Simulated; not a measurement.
Starting geometry of a relaxation of a model of amorphous Si24O51La2, as a machine-learned potential (CHGNet) left it. It is a model cell: composition and starting density were chosen by hand, and all elements were melted together.

```
La2O51Si24
1.0
   10.53725     0.00000     0.00000
    0.00000    10.53725     0.00000
    0.00000     0.00000    10.53725
Si O La
24 51 2
Direct
  0.19059   0.95862   0.36595
  0.30852   0.56030   0.77646
  0.18525   0.20610   0.53292
  0.52111   0.18066   0.82258
  0.27892   0.14777   0.97657
  0.63598   0.95175   0.65855
  0.39334   0.77715   0.65075
  0.86486   0.49701   0.57733
  0.87079   0.84789   0.97468
  0.64204   0.38032   0.42090
  0.86355   0.75770   0.72019
  0.08915   0.45346   0.39465
  0.11912   0.76092   0.03635
  0.95757   0.54949   0.15120
  0.97491   0.10801   0.96449
  0.51398   0.69955   0.19221
  0.43136   0.34468   0.60731
  0.28867   0.68306   0.40011
  0.95046   0.24267   0.70820
  0.34910   0.91581   0.14440
  0.77882   0.77737   0.21245
  0.92424   0.03430   0.25347
  0.14170   0.76884   0.73630
  0.78125   0.12780   0.49494
  0.09836   0.22571   0.66055
  0.53259   0.28280   0.70502
  0.41538   0.67621   0.76660
  0.59205   0.23881   0.94576
  0.87766   0.73276   0.87283
  0.89265   0.98565   0.90844
  0.29402   0.52080   0.92201
  0.51497   0.57576   0.09960
  0.19082   0.80433   0.39956
  0.27996   0.27372   0.06510
  0.33399   0.23618   0.55481
  0.36590   0.16238   0.84725
  0.14697   0.78891   0.88942
  0.50514   0.41240   0.48893
  0.21323   0.54767   0.37959
  0.18130   0.05896   0.48311
  0.63332   0.38331   0.26871
  0.23835   0.80812   0.11879
  0.99251   0.83972   0.07248
  0.38987   0.66778   0.28326
  0.89298   0.38363   0.67886
  0.86524   0.47442   0.05871
  0.86828   0.14280   0.62293
  0.93590   0.22083   0.86244
  0.68367   0.24177   0.47208
  0.64612   0.72286   0.27196
  0.68903   0.00698   0.52326
  0.92456   0.11324   0.11582
  0.06989   0.99005   0.27642
  0.83046   0.62465   0.65405
  0.02785   0.45118   0.25169
  0.88427   0.66333   0.22934
  0.83106   0.91020   0.27077
  0.99602   0.51761   0.49691
  0.59580   0.05297   0.76841
  0.37478   0.68826   0.52502
  0.87391   0.12367   0.36957
  0.12956   0.09943   0.95565
  0.34431   0.44630   0.68187
  0.17347   0.61789   0.71716
  0.34958   0.02783   0.04385
  0.74856   0.85694   0.70523
  0.13184   0.30867   0.42614
  0.75039   0.47692   0.47723
  0.25831   0.85263   0.67636
  0.48133   0.83797   0.13018
  0.50916   0.87100   0.62565
  0.08827   0.61223   0.08007
  0.32290   0.97611   0.28578
  0.74825   0.81564   0.06292
  0.00495   0.80776   0.67423
  0.66338   0.40107   0.06169
  0.29649   0.47374   0.11855
```

Method: PBE, scalar-relativistic without spin-orbit coupling (plane waves to 420 eV, PAW). Sampling: the zone centre alone; Fermi-Dirac width 0.02 eV; no spin polarisation. The cell may change its shape at fixed volume.

Bonds are counted up to Si-Si 2.60 Å, Si-O 1.90 Å, Si-La 3.20 Å, O-O 1.58 Å, O-La 3.00 Å, La-La 3.96 Å. Two cations that share two anions don't count as bonded, nor two that share one unless they lie closer than Si-Si 2.38 Å, Si-La 3.11 Å, La-La 3.85 Å.

Question: What does the relaxation do?

Answer: The energy falls by 4 meV/atom in 14 steps, and the largest force component goes from 0.43 to 0.024 eV/Å. The run converged. Stress components of up to 0.5 GPa stay. Mean coordination at one set of cut-offs (metal atoms count anions alone where O, N, F or Cl are present): Si 4.00 to 4.00, O 2.08 to 2.08, La 5.00 to 5.00.

Question: How do the atoms move (Å, apart from the cell's own change and a common shift)?

Answer: 
```csv
atom,dx,dy,dz
O60,0.19,0.20,-0.17
O63,-0.23,-0.06,-0.21
O39,0.08,0.01,0.29
O55,0.26,0.12,0.05
O68,-0.09,-0.16,0.22
O28,-0.09,0.25,-0.08
O46,0.24,-0.07,0.11
O27,-0.05,-0.12,-0.19
O49,-0.12,-0.15,-0.12
O45,-0.04,0.10,0.19
O47,-0.14,0.17,0.02
O66,0.00,0.06,0.21
O31,-0.02,-0.13,-0.16
O71,0.04,0.04,0.19
O41,0.18,0.07,0.04
La76,0.18,0.04,0.03
O38,-0.10,-0.11,-0.11
Si2,-0.10,-0.07,-0.13
O35,-0.02,-0.18,0.00
O51,0.11,-0.09,0.11
Si4,-0.03,0.16,-0.02
Si14,0.14,0.02,0.08
Si17,-0.10,-0.08,-0.09
O59,0.03,0.14,0.04
La77,0.03,0.00,-0.15
O40,-0.13,-0.03,-0.06
O44,-0.06,-0.04,-0.12
O26,-0.08,0.09,-0.07
Si6,0.04,0.04,0.13
O58,-0.09,-0.08,0.00
Si8,-0.07,-0.02,0.10
Si12,0.08,0.02,0.08
O54,-0.07,0.08,-0.03
Si19,-0.08,0.05,0.06
O61,0.08,-0.03,0.07
O32,0.08,0.00,-0.07
O34,-0.06,-0.05,0.08
O74,0.03,-0.09,0.05
O72,0.09,0.04,-0.02
O53,0.00,-0.07,-0.07
O42,0.05,0.02,-0.09
O64,-0.09,0.01,-0.01
O65,0.05,-0.01,-0.07
O36,-0.03,0.08,0.01
O25,-0.08,-0.01,-0.01
O48,-0.06,-0.04,0.04
Si20,0.04,0.01,-0.06
O37,0.04,0.06,-0.03
Si13,0.05,0.04,-0.04
Si10,-0.01,-0.07,0.00
O73,-0.01,0.00,-0.07
O57,-0.07,0.01,0.02
O56,0.04,0.00,0.06
Si1,-0.04,-0.02,-0.05
Si7,0.03,0.00,-0.06
O70,0.06,0.00,-0.03
O75,0.00,0.06,0.03
Si3,-0.05,-0.04,-0.01
Si18,0.05,0.03,0.00
O69,0.00,-0.01,-0.06
O29,0.02,-0.05,0.00
Si16,0.02,-0.02,-0.05
O67,0.05,0.00,0.02
O30,-0.01,-0.03,0.05
Si9,0.02,-0.05,0.01
O50,-0.03,-0.04,-0.01
Si11,-0.01,0.02,0.05
O52,-0.04,-0.01,0.03
Si15,-0.03,-0.03,0.02
Si21,0.01,-0.02,0.03
Si23,-0.02,0.03,-0.01
Si24,-0.02,-0.01,0.02
Si5,-0.02,0.00,0.02
Si22,0.00,-0.02,0.01
O62,-0.01,-0.01,-0.01
O43,0.00,-0.01,-0.02
O33,-0.01,-0.01,0.00
```
